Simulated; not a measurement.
Band offset of BaTiO3/CaTiO3 (001) on SrTiO3 by the potential line-up, from a (001) superlattice of 4 unit cells of BaTiO3 and 4 of CaTiO3 (both in the cubic perovskite type), in-plane lattice that of SrTiO3; the cell holds Ba4O24Ti8Ca4 (BaTiO3 and CaTiO3 held in this type, which need not be the stable form; untilted and non-polar, as the cell's symmetry holds it, where a distortion can lie lower). Offsets are the edge of CaTiO3 less that of BaTiO3.

Methods: PBE (plane waves to 420 eV, PAW); HSE06 (plane waves to 420 eV, PAW); HSE06 with spin-orbit coupling (plane waves to 420 eV, PAW). Geometries and values that name no level are of the first. Values not marked SOC have no spin–orbit coupling; the runs are not spin-polarised; PBE gaps are too small against experiment. Its k-point mesh 6×6×1, Fermi–Dirac width 0.01 eV. HSE06 ran on meshes of its own (5×5×5, 4×4×1); its edges and gaps are taken over the mesh and over extra points off it, mostly where PBE has its edges.

```tsv
quantity (eV)	BaTiO3	CaTiO3
valence edge over the bulk's mean potential (HSE06)	3.808	3.512
conduction edge over the same (HSE06)	6.978	6.791
```

In the superlattice the mean electrostatic potential energy in CaTiO3 lies +0.477 eV against that in BaTiO3 (PBE).

Problem. Work out the offsets and the type of alignment.

Solution. Valence: 3.512 − (3.808) + (+0.477) = +0.18 eV. Conduction: 6.791 − (6.978) + (+0.477) = +0.29 eV. The junction is type II (staggered).
